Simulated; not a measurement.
We consider LaNbO₄ (I4₁/a, No. 88, 12 atoms in the cell; start COD 1536266; the formula has other measured phases), described by r²SCAN+rVV10 (PAW).

Settings: plane-wave cutoff 560 eV, 10×10×10 k mesh, Fermi–Dirac smearing 0.01 eV, no spin polarisation, scalar-relativistic PAW data made under PBE.

Cell (relaxed at this level):

```xyz
12
Lattice="-2.6947 2.6947 5.7767 2.6947 -2.6947 5.7767 2.6947 2.6947 -5.7767" Properties=species:S:1:pos:R:3 pbc="T T T"
La     2.6947     0.0000     2.8884
La     0.0000     0.0000     5.7767
Nb     0.0000     2.6947     2.8884
Nb     0.0000     0.0000     0.0000
O      1.8147    -1.3887     4.7747
O      1.3060     3.5747     1.8864
O      0.8800     4.0834    -1.0020
O      1.3887    -0.8800     7.6631
O      0.8800     1.3887     3.8903
O      1.3887     1.8147     6.7787
O      1.8147     1.3060    -1.8864
O      1.3060     0.8800     1.0020
```

Give the computed band gap and Γ–Γ gap.


- band gap: 4.65 eV (on the SCF k mesh)
- Γ–Γ gap: 5.00 eV

Note: the relaxation could not lower the start's symmetry, so the cell can be a saddle point above a distorted one.

Spin–orbit coupling is not included.

The computed numbers hold no vibrational or temperature effects.

The result took about 28 core-minutes (a rough figure).
